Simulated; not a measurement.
The band gap in a series of structures.

Cell A: LiNbO3 (R-3c), 10 atoms in the cell; this is a cell whose start was taken from, or built on, an entry of a structure database, and that this text hasn't matched to a measured one; spin state with PBE: run without spin, k-point mesh 8×8×8 on the run's own vectors.
```
LiNbO3
1.0
   -2.61151     4.52326     0.00000
   -5.22301     0.00000     0.00000
   -2.61151     1.50775     4.59829
Li Nb O
2 2 6
Direct
  0.25000   0.25000   0.25000
  0.75000   0.75000   0.75000
  0.50000   0.50000   0.50000
  0.00000   0.00000   0.00000
  0.13037   0.75000   0.75000
  0.86963   0.25000   0.25000
  0.75000   0.36963   0.75000
  0.25000   0.63037   0.25000
  0.36963   0.13037   0.75000
  0.63037   0.86963   0.25000
```

Cell B: LiNbO3 (R3c), 10 atoms in the cell; spin state with PBE: run without spin, k-point mesh 8×8×8 on the run's own vectors.
```xyz
10
Lattice="-2.5949 4.4946 0.0000 -5.1899 0.0000 0.0000 -2.5949 1.4982 4.6715" Properties=species:S:1:pos:R:3 pbc="T T T"
Li    -2.5949     1.4982     0.7371
Li    -7.7848     4.4946     3.0728
Nb    -7.7848     4.4946     0.0070
Nb    -5.1899     2.9964     2.3427
O     -5.8321     4.4550     3.7986
O     -3.6055     2.8232     3.7986
O     -6.1320     1.7109     3.7986
O     -6.8427     3.2090     1.4628
O     -4.5477     1.4587     1.4628
O     -4.1793     4.3214     1.4628
```

Plane-wave PAW calculations with the program, its default PAW set, cutoff 500 eV. The structures are at rest with PBE; other levels are single points on them. Neutral cells; Fermi-Dirac smearing of at most 0.05 eV in the solids, energies taken to zero width. The lattices are those relaxed with PBE, so at other levels the solids can be strained. Cells are local rest points, mostly with their start's symmetry. No Hubbard U is applied. The runs are scalar-relativistic, without spin-orbit coupling. A dispersion term ran beside these levels; it doesn't touch the electrons. Gaps are highest filled to lowest empty Kohn-Sham level on the run's k-point mesh, states of defects and surfaces included; edges off the mesh make the true gap smaller, and under 0.08 eV counts as none; a gap is called direct where the least direct separation is within 0.02 eV of it.

### Question
Predict the band gap (eV) of each cell with r2SCAN.

### Answer
```json
[
 {"cell": "A", "r2SCAN": "2.90 (indirect)"},
 {"cell": "B", "r2SCAN": "3.95 (indirect)"}
]
```

With r2SCAN the value of B exceeds that of A by 1.05 eV.
